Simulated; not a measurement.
(Hf,Sn)O2: HfSnO4

A 24-atom cell of (Hf,Sn)O2 started in the monoclinic (baddeleyite) structure, site fractions Hf 0.500, Sn 0.500, short-range order -0.43 among the nearest mixed sites of the first mixed sublattice (0 is random, a negative value favours unlike neighbours), space group P2_12_12 at the end, an ordered arrangement that its symmetry holds, its cell sheared by up to 10° against the end member's.

These are PBE (plane waves to 420 eV, PAW) values and carry that method's errors. Scalar-relativistic, without spin–orbit coupling. Its k-point mesh 2×4×4, Fermi–Dirac width 0.01 eV.

| Quantity | Result |
|---|---|
| volume per atom | 12.44 Å³ |
| Hf–O bonds (within 1.22 times the sum of covalent radii) | 2.111 Å on average, from 2.051 to 2.201 (24) |
| O–Sn bonds (within 1.22 times the sum of covalent radii) | 2.103 Å on average, from 2.054 to 2.157 (24) |
| check of the structure type | not passed: over a tenth of the atoms count other neighbours than the ideal type within 1.2 times their shortest bond (scaled by covalent radii), so no mixing enthalpy is given |
| PBE gap over the mesh and listed points off it | 2.81 eV |

```xyz
24
Lattice="10.4647 0.0000 -0.8874 0.0000 4.9031 0.0000 0.4891 0.0000 5.7760" Properties=species:S:1:pos:R:3 pbc="T T T"
Hf     1.6418     2.4514     3.8295
Hf     6.8742     2.4514     3.3858
Sn     4.0830     2.4516     1.5420
Sn     9.3153     2.4516     1.0983
Hf     4.3242     4.9029     4.3909
Hf     9.5566     4.9029     3.9472
Sn     1.3939     0.0001     0.9023
Sn     6.6263     0.0001     0.4586
O      0.8396     1.0873     5.1348
O      6.0720     1.0873     4.6911
O      4.8820     3.7701     0.1842
O     10.1143     3.7701    -0.2595
O      5.1264     3.5389     3.0856
O     10.3587     3.5389     2.6419
O      0.5950     1.3186     2.2601
O      5.8273     1.3186     1.8164
O      2.6518     3.8156     4.9814
O      7.8842     3.8156     4.5377
O      3.0670     1.1332     0.3380
O      8.2994     1.1332    -0.1057
O      3.3142     1.3641     3.2390
O      8.5466     1.3641     2.7953
O      2.4099     3.5847     2.1064
O      7.6423     3.5847     1.6627
```
